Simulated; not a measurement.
A constructed model of the (110) surface of bcc Nb, a pseudomorphic layer of Os in the host's stacking (bottom of the slab: a bare face, its two planes held)

All values below come from PBE (plane waves to 420 eV, PAW).

Set-up: 7 atoms, 14.4 Å thick at the start; mesh 14x14x1; 0.1 eV smearing; dipole correction on; 2 atoms held, the rest relaxed; symmetry of the start imposed; no spin, no spin-orbit, no U. It is one candidate, not shown to be the stable structure of the face.

| Property | Result |
|---|---|
| work function of the top face | 4.59 eV |
| energy released by relaxation (the Os layer started too far out and moved in by 0.71 Å, so this depends on the starting height) | 1.35 eV |
| cost | around 6 core-minutes (rough) |
